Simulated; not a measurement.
**Carrier properties of CdS under load (space group F-43m)**

Input:

```yaml
crystal:
  lattice:
    - [0.00000, 2.97419, 2.97419]
    - [2.97419, 0.00000, 2.97419]
    - [2.97419, 2.97419, 0.00000]
  atoms:
    - { symbol: Cd, position: [0.00000, 0.00000, 0.00000] }
    - { symbol: S, position: [0.25000, 0.25000, 0.25000] }
```

Level of theory: r2SCAN with spin-orbit coupling, rigid bands (plane waves, PAW). Condition of this run: hydrostatic pressure -2 GPa (the target of the relaxation). How the cell was made: cell and atoms relaxed with r2SCAN, then loaded as said.

The band gap is 1.45 eV. The electron conductivity mass (300 K, dilute) is 0.161 mₑ. The hole conductivity mass (300 K, dilute) is 1.04 mₑ and the effective density of states N_c (300 K) is 1.6e18 cm⁻³. The effective density of states N_v (300 K) is 6.8e19 cm⁻³ and the density-of-states mass, electrons is 0.159 mₑ. The density-of-states mass, holes is 1.94 mₑ, the Seebeck coefficient, n-type 1e19 cm⁻³, 300 K is -96 μV/K and the best n-type power factor at 300 K for τ = 10 fs (best axis; densities from 1e16 to 1e21 cm⁻³ tried, whether or not they can be reached) is 1.49 μW/(cm·K²) at 3e18 cm⁻³. The Seebeck coefficient, p-type 1e19 cm⁻³, 300 K is 406 μV/K. The best p-type power factor at 300 K for τ = 10 fs (best axis; densities from 1e16 to 1e21 cm⁻³ tried, whether or not they can be reached) is 16.8 μW/(cm·K²) at 3e20 cm⁻³.

Rigid bands; masses and Seebeck coefficients take one relaxation time τ for all states and one kind of carrier; polarons and phonon drag are left out.

CdS under load (space group F-43m) is not the form stable at room temperature and pressure; it is a metastable, high-pressure, high- or low-temperature or hypothetical form.
